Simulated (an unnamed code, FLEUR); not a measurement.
A FLEUR input for a self-consistent single point of Co3Os (I4/mmm, 4 atoms in the cell) (DFT, LDA (Perdew-Zunger), all-electron FLAPW (FLEUR), scalar-relativistic valence):

Input of the input generator:

```
Co3Os
&input film=f /
-0.4090906688 0.4090906688 0.8156528976
0.4090906688 -0.4090906688 0.8156528976
0.4090906688 0.4090906688 -0.8156528976
8.4499707618
1.0 1.0 1.0

4
27 0.7500000000 0.2500000000 0.5000000000 : 3.00
27 0.2500000000 0.7500000000 0.5000000000 : 3.00
27 0.5000000000 0.5000000000 0.0000000000 : 3.00
76 0.0000000000 0.0000000000 0.0000000000 : 0.00

&comp jspins=2 /
&exco xctyp='pz' /
&kpt div1=7 div2=7 div3=7 /
&end /
```

```xml
<?xml version="1.0" encoding="UTF-8" standalone="no"?>
<fleurInput fleurInputVersion="0.39">
   <comment>
      Co3Os                                                                                               
   </comment>
   <calculationSetup>
      <cutoffs Kmax="3.5" Gmax="10.5" GmaxXC="10.5" numbands="0"/>
      <scfLoop itmax="60" minDistance="0.00001" maxIterBroyd="25" imix="Anderson" alpha="0.05" precondParam="0.0" spinf="2.0"/>
      <coreElectrons ctail="T" frcor="F" kcrel="0" coretail_lmax="0"/>
      <xcFunctional name="pz" relativisticCorrections="F"/>
      <magnetism jspins="2"/>
      <soc l_soc="F" theta="0.0" phi="0.0" spav="F"/>
      <expertModes spex="0" secvar="F"/>
      <geometryOptimization l_f="T" forcealpha="1.0" forcemix="BFGS" epsdisp="0.00001" epsforce="0.00001"/>
      <ldaU l_linMix="F" mixParam="0.05" spinf="1.0"/>
   </calculationSetup>
   <cell>
      <bzIntegration valenceElectrons="59.0" mode="gauss" fermiSmearingEnergy="0.00999582">
         <kPointListSelection listName="default-1"/>
         <!-- k-points included here -->
         <xi:include xmlns:xi="http://www.w3.org/2001/XInclude" href="kpts.xml"> </xi:include>
      </bzIntegration>
      <!-- symmetry operations included here -->
      <xi:include xmlns:xi="http://www.w3.org/2001/XInclude" href="sym.xml"> </xi:include>
      <bulkLattice scale="1.0">
         <bravaisMatrix>
            <row-1>   -3.4568041902852071     3.4568041902852071     6.8922431364974495</row-1>
            <row-2>    3.4568041902852071    -3.4568041902852071     6.8922431364974495</row-2>
            <row-3>    3.4568041902852071     3.4568041902852071    -6.8922431364974495</row-3>
         </bravaisMatrix>
      </bulkLattice>
   </cell>
   <atomSpecies>
      <species name="Cobalt (Co3.000" element="Co" atomicNumber="27">
         <mtSphere radius="2.28" gridPoints="787" logIncrement="0.016"/>
         <atomicCutoffs lmax="8" lnonsphr="6"/>
         <electronConfig flipSpins="F">
            <coreConfig>(1s1/2) (2s1/2) (2p1/2) (2p3/2) (3s1/2)</coreConfig>
            <valenceConfig>(3p1/2) (3p3/2) (4s1/2) (3d3/2) (3d5/2)</valenceConfig>
            <stateOccupation state="(3d3/2)" spinUp="2.0" spinDown="0.8"/>
            <stateOccupation state="(3d5/2)" spinUp="3.0" spinDown="1.2"/>
         </electronConfig>
         <energyParameters s="4" p="4" d="3" f="4"/>
         <lo type="SCLO" l="1" n="3" eDeriv="0"/>
      </species>
      <species name="Osmium (Os)" element="Os" atomicNumber="76">
         <mtSphere radius="2.28" gridPoints="787" logIncrement="0.017"/>
         <atomicCutoffs lmax="8" lnonsphr="6"/>
         <electronConfig flipSpins="F">
            <coreConfig>(1s1/2) (2s1/2) (2p1/2) (2p3/2) (3s1/2) (3p1/2) (3p3/2) (4s1/2) (3d3/2) (3d5/2) (4p1/2) (4p3/2) (5s1/2) (4d3/2) (4d5/2) (4f5/2) (4f7/2)</coreConfig>
            <valenceConfig>(5p1/2) (5p3/2) (6s1/2) (5d3/2) (5d5/2)</valenceConfig>
            <stateOccupation state="(5d3/2)" spinUp="1.2" spinDown="1.2"/>
            <stateOccupation state="(5d5/2)" spinUp="1.8" spinDown="1.8"/>
         </electronConfig>
         <energyParameters s="6" p="6" d="5" f="5"/>
         <lo type="SCLO" l="1" n="5" eDeriv="0"/>
      </species>
   </atomSpecies>
   <atomGroups>
      <atomGroup species="Cobalt (Co3.000">
         <relPos label="                   1">-1.000/4.000 1.000/4.000 1.000/2.000</relPos>
         <relPos label="                   2">1.000/4.000 -1.000/4.000 1.000/2.000</relPos>
         <force calculate="T" relaxXYZ="TTT"/>
      </atomGroup>
      <atomGroup species="Cobalt (Co3.000">
         <relPos label="                   3">1.000/2.000 1.000/2.000 .0000000000</relPos>
         <force calculate="T" relaxXYZ="TTT"/>
      </atomGroup>
      <atomGroup species="Osmium (Os)">
         <relPos label="                   4">.0000000000 .0000000000 .0000000000</relPos>
         <force calculate="T" relaxXYZ="TTT"/>
      </atomGroup>
   </atomGroups>
   <output dos="F" band="F" slice="F">
      <checks vchk="F" cdinf="F"/>
      <bandDOS minEnergy="-.5*Htr" maxEnergy="0.5*Htr" sigma="0.015" storeEVData="T"/>
      <vacuumDOS vacdos="F" integ="F" star="F" nstars="0" locx1="0.0" locy1="0.0" locx2="0.0" locy2="0.0" nstm="0" tworkf="0.0"/>
      <unfoldingBand unfoldBand="F" supercellX="1" supercellY="1" supercellZ="1"/>
      <plotting iplot="0" polar="F">
         <plot TwoD="T" vec1="  1.0  0.0  0.0" vec2="  0.0  1.0  0.0" vec3="  0.0  0.0  1.0" zero="  0.0  0.0  0.0" file="plot"/>
      </plotting>
      <chargeDensitySlicing numkpt="0" minEigenval="0.0" maxEigenval="0.0" nnne="0" pallst="F"/>
      <specialOutput eonly="F"/>
      <magneticCircularDichroism mcd="F" energyLo="-10.0" energyUp="0.0"/>
   </output>
  <!-- We include the file relax.xml here to enable relaxations (see documentation) -->
  <xi:include xmlns:xi="http://www.w3.org/2001/XInclude" href="relax.xml"> <xi:fallback/> </xi:include>
</fleurInput>
```

### Question
Translate this input to the unnamed code.

### Answer
One input that does it (others would too):

Unnamed-code input:
```yaml
# Co3Os
crystal:
  lattice:
    - [-1.829262, 1.829262, 3.647218]
    - [1.829262, -1.829262, 3.647218]
    - [1.829262, 1.829262, -3.647218]
  atoms:
    - { symbol: Co, position: [0.750000, 0.250000, 0.500000], spin: 3.0 }
    - { symbol: Co, position: [0.250000, 0.750000, 0.500000], spin: 3.0 }
    - { symbol: Co, position: [0.500000, 0.500000, 0.000000], spin: 3.0 }
    - { symbol: Os, position: [0.000000, 0.000000, 0.000000] }
basis:
  ecutwfc: 420.0
kpoints:
  mp_grid: { grid: [7, 7, 7] }
hamiltonian:
  xc: lda
  pseudopotentials: { paw: { folder: ./paw }, kind: paw }
magnetization:
  spin_polarized: true
scf:
  occupations: { method: gaussian, width: 0.272 }
output:
  forces: true
  eigenvalues: true
  stress: true
```

Basis settings and potentials, where a program has them, do not carry over. This input uses DFT, LDA (PW92), plane waves, PAW files made with PBE. LDA parametrisations can differ slightly between programs. Both were run: size of the net moment 0.41 μB/atom in FLEUR and 0.48 in the unnamed code.

On the unnamed code: the starting cell comes from a database of computed structures (which also holds hypothetical and non-ambient phases and stackings), without a prior relaxation at this level. Its lattice was rescaled by a random factor within 2.5 % of one. Spin-orbit coupling is off. The magnetic order is the one reached from the typed start; others were not searched systematically. With a pressure of about -32 GPa the cell is away from its equilibrium volume at this level.

On FLEUR: the starting cell comes from a database of computed structures (which also holds hypothetical and non-ambient phases and stackings), without a prior relaxation at this level. Its lattice was rescaled by a random factor within 2.5 % of one. Spin-orbit coupling is off. The magnetic order is the one reached from the typed start; others were not searched systematically. Values depend on the basis (sphere radii, cutoffs, local orbitals), which need not be converged.
